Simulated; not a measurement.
The starting structures come from a database of crystals and need not be the phases stable at ambient conditions.

The decay constant κ of evanescent states in the gap governs leakage through a thin film.

Given:

```yaml
crystal:
  lattice:
    - [5.35089, 0.00000, 0.00000]
    - [2.67544, 4.63401, 0.00000]
    - [2.67545, 1.54467, 4.74148]
  atoms:
    - { symbol: Zn, position: [0.28407, 0.28407, 0.14779] }
    - { symbol: Zn, position: [0.78407, 0.78407, 0.64779] }
    - { symbol: Sn, position: [0.00184, 0.00184, 0.99448] }
    - { symbol: Sn, position: [0.50184, 0.50184, 0.49448] }
    - { symbol: O, position: [0.60710, 0.21281, 0.28732] }
    - { symbol: O, position: [0.21281, 0.89277, 0.28732] }
    - { symbol: O, position: [0.89277, 0.60710, 0.28732] }
    - { symbol: O, position: [0.39277, 0.71281, 0.78732] }
    - { symbol: O, position: [0.10710, 0.39277, 0.78732] }
    - { symbol: O, position: [0.71281, 0.10710, 0.78732] }
```

Space group of this cell: R3c. The cell is taken as given; by PBEsol its mean pressure is -7.1 GPa.

Transport runs along the normal of the first two printed cell vectors, the (001) plane of the conventional cell.

No gap correction and no spin-orbit coupling; mid-gap values are interpolated between computed energies.

### Question
Predict the band gap and the smallest decay constant κ at mid-gap from the program with PBEsol.

### Answer
Gap 0.99 eV on a 8×8×8 mesh; κ = 0.119 1/Å, at the zone centre.
